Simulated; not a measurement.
Start from BeO in the wurtzite structure (space group P6_3mc, No. 186; a = 2.712 Å, c = 4.405 Å). Axes: x lies along a and z along c of the hexagonal cell.

(Cell as relaxed with PBE.)

Levels (PAW): PBE (420 eV, no SOC); r2SCAN (500 eV, no spin-orbit coupling).

Each level relaxes its own structure.

| base | PBE | r2SCAN |
|---|---|---|
| volume per atom | 7.01 Å³ | 6.85 Å³ |
| lattice parameter a | 2.712 Å | 2.690 Å |
| band gap | 7.45 eV | 8.55 eV |

Now apply this change: a pure shear with ε_xz = ε_zx = -0.0308; the atoms relax in the strained cell.

| quantity | PBE | r2SCAN |
|---|---|---|
| pressure (mean of the normal stresses, compression positive) | 0.23 GPa | 0.25 GPa |
| band gap | 7.26 eV | 8.35 eV |
| shift of the gap caused by the change | -0.19 eV | -0.20 eV |
| energy relative to the base (free energy F) | +11 meV/atom | +12 meV/atom |
| valence-band top at Γ (three highest levels, from the VBM) | 0.00, -0.20, -0.35 eV | 0.00, -0.21, -0.36 eV |

PBE's band gap lies 1.09 eV below r2SCAN's; PBE's energy relative to the base lies 0.7 meV/atom below r2SCAN's. Neither level is exact; r2SCAN is the comparison here, not a measurement.

Whether these cells are dynamically stable was not tested.
